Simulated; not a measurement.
Base system: PbS in the rock salt structure (space group Fm-3m, No. 225; a = 6.009 Å).

Modification: a negative pressure, −2 GPa.

Levels (PAW): PBE (420 eV, no spin-orbit coupling); r2SCAN (500 eV, without spin-orbit coupling).

The geometry is relaxed with PBE.

| Quantity | Result |
|---|---|
| PBE band gap | 0.62 eV |
| PBE gap character | direct at L |
| PBE electron mass | 0.19 mₑ along k, 0.16 mₑ across (at L) |

With r2SCAN at the same geometry, the band gap increases by 0.27 eV to 0.89 eV; the gap character remains direct at L; the electron mass changes from 0.19 mₑ along k, 0.16 mₑ across (at L) to 0.23 mₑ along k, 0.17 mₑ across (at L).

Single points use the geometry relaxed with PBE. Their cutoffs differ, which shifts pressures a little. Spin-orbit coupling, missing from the scalar runs, can matter with Pb. Load acts through the strain it causes; cell and atoms are relaxed under it. Masses are band curvatures over ±0.01 Å⁻¹ around the edge. Along k means along the line from Γ to the band edge. No phonon test of stability was made.
